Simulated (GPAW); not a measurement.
# Several settings converged on Y (P-3m1, 2 atoms in the cell)

```
Y
1.0
    1.81953    -3.15151     0.00000
    1.81953     3.15151     0.00000
    0.00000     0.00000     5.71281
Y
2
Direct
  0.33333   0.66667   0.25875
  0.66667   0.33333   0.75000
```

Base method: PBE, GPAW PAW datasets PBE (gpaw-data 1.0.1) (plane waves; GPAW).

Base settings: mode = pw; ecut = 600 eV; xc = PBE; kpts = 5 5 3; mesh shift (steps) = 0 0 0; occupations.name = methfessel-paxton; occupations.width = 0.1 eV; occupations.order = 0; nbands = -10; symmetry.symmorphic = false.

The count of work is k-points × plane waves × bands × iterations; it is no time. Core times come from one kind of shared machine, to one figure; runs under 30 s give none.

**Shifted k-point meshes**

In this ladder: kpts_shift = 0.5 0.5 0.5.

Only quantities that move along the ladder and can be compared are tabulated.

| kpts | free energy less the last step's (meV/atom) | pressure (GPa) | largest difference of a force vector from the last step's (eV/Å) | count of work / last | core time / last (rough) |
|---|---|---|---|---|---|
| 2 2 1 | 434.74 | 6.39 | 0.206 | 0.031 | – |
| 3 3 2 | -9.87 | 0.28 | 0.001 | 0.11 | 0.2 |
| 4 4 3 | -2.52 | 0.24 | 0.013 | 0.28 | 0.2 |
| 7 7 4 | 0.00 | 0.02 | 0.000 | 1.0 | 1 |

Coarsest kpts that holds the pressure within 1 GPa of the last step, with all finer ones: 3 3 2, at 0.11 of the last step's count of work and about 0.2 of the last step's time; the step before is off by 6.4 GPa.

Coarsest kpts that holds the forces within 0.02 eV/Å: not settled: the last two steps still differ by 0.013 eV/Å, over half the tolerance, so the ladder does not show it.

Coarsest kpts that holds the free energy within 5 meV/atom: not settled: the last two steps still differ by 2.5 meV/atom, over half the tolerance, so the ladder does not show it.

**The k-point mesh at a smearing width of 0.05 eV**

In this ladder: occupations.width = 0.05 eV.

The second cell is the first with its lattice scaled by 0.98.

Only quantities that move along the ladder and can be compared are tabulated.

| kpts | free energy less the last step's (meV/atom) | energy of the compressed cell less the first (meV/atom) | pressure (GPa) | largest difference of a force vector from the last step's (eV/Å) | count of work / last | core time / last (rough) |
|---|---|---|---|---|---|---|
| 4 4 2 | 24.11 | 29.37 | 0.96 | 0.083 | 0.079 | 0.2 |
| 7 7 4 | -6.44 | 19.50 | 0.25 | 0.018 | 0.28 | 0.4 |
| 8 8 5 | 4.79 | 17.81 | 0.15 | 0.021 | 0.46 | 0.7 |
| 11 11 7 | 0.00 | 17.92 | 0.16 | 0.000 | 1.0 | 1 |

Coarsest kpts that holds the pressure within 0.05 GPa of the last step, with all finer ones: 8 8 5; the step before is off by 0.09 GPa.

Coarsest kpts that holds the free energy within 2 meV/atom: not settled: the last two steps still differ by 4.8 meV/atom, over half the tolerance, so the ladder does not show it.

Coarsest kpts that holds the forces within 0.01 eV/Å: not settled: the last two steps still differ by 0.021 eV/Å, over half the tolerance, so the ladder does not show it.

On the base run: the starting cell has typed, rounded lattice constants, without a prior relaxation at this level. Its lattice was rescaled by up to half a per cent. One atom was moved a little off its site on purpose. Without a gap this mesh is coarse (it stands for a supercell whose shortest vector is 17 Å).
